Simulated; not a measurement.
Band-edge transport in semiconductors and insulators: BN (P6_3/mmc) under several functionals (unnamed code without spin-orbit coupling). This is a layered BN with boron above boron in neighbouring layers, not the usual stacking of hexagonal BN, which has boron above nitrogen. The PBE cell:

```cif
data_B2N2
_chemical_formula_sum 'B2 N2'
_space_group_name_H-M_alt 'P63/mmc'
_space_group_IT_number 194
_space_group_name_Hall '-P 6c 2c'
_cell_length_a 2.50566
_cell_length_b 2.50566
_cell_length_c 6.66189
_cell_angle_alpha 90.000
_cell_angle_beta 90.000
_cell_angle_gamma 120.000
loop_
_atom_site_label
_atom_site_type_symbol
_atom_site_symmetry_multiplicity
_atom_site_Wyckoff_symbol
_atom_site_fract_x
_atom_site_fract_y
_atom_site_fract_z
_atom_site_occupancy
B1 B 2 b 0.00000 0.00000 0.25000 1
N1 N 2 d 0.66667 0.33333 0.25000 1
```

| Functional | cell relaxed with | volume (Å³/atom) | band gap | electron conductivity mass | hole conductivity mass | Seebeck coefficient, n-type 1e19 cm⁻³ |
|---|---|---|---|---|---|---|
| PBE | PBE+d3bj | 9.06 | 3.62 eV | 0.58 mₑ | 1.25 mₑ | -288 μV/K |
| PBEsol | PBEsol+d3bj | 8.73 | 3.39 eV | 0.51 mₑ | 1.20 mₑ | -274 μV/K |

For the band gap, PBE gives 3.62 eV and PBEsol 3.39 eV: PBE lies 7 % above.

Masses are for dilute carriers at 300 K, harmonic means over directions unless an axis is named. Seebeck coefficients are for the stated density at 300 K, with one relaxation time for all states and whether or not that doping can be reached. Spin-orbit coupling is left out.

PBEsol with a dispersion correction tends to overbind, so the cell can be several per cent short, in bad cases over ten, which usually narrows a gap: BN (P6_3/mmc).
